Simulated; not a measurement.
Take Mg₂Sn (space group Fm-3m, No. 225; a = 6.761 Å) as the base.

Modification: a negative pressure, −1 GPa.

Computed with an electronic-structure code, r2SCAN, PAW, cutoff 500 eV, spin-orbit coupling left out.

Base, band edges from the VBM (valence, conduction): X -2.20, 0.20; W -2.78, 2.95; L -0.87, 1.14; Γ 0.00, 2.01; K -1.86, 0.69; U -1.86, 0.69 eV.

Problem. Give the band edges at the high-symmetry points of the new zone, measured from its valence-band maximum.

Solution. 
```json
[
 {"point": "Γ", "valence edge (eV)": "0.00", "conduction edge (eV)": "1.87"},
 {"point": "X", "valence edge (eV)": "-2.16", "conduction edge (eV)": "0.16"},
 {"point": "U", "valence edge (eV)": "-1.82", "conduction edge (eV)": "0.68"},
 {"point": "K", "valence edge (eV)": "-1.82", "conduction edge (eV)": "0.68"},
 {"point": "L", "valence edge (eV)": "-0.86", "conduction edge (eV)": "1.05"},
 {"point": "W", "valence edge (eV)": "-2.72", "conduction edge (eV)": "2.94"}
]
```

The gap is 0.16 eV, indirect, Γ → X.

Load acts through the strain it causes; cell and atoms are relaxed under it. Stability against distortions was not tested.
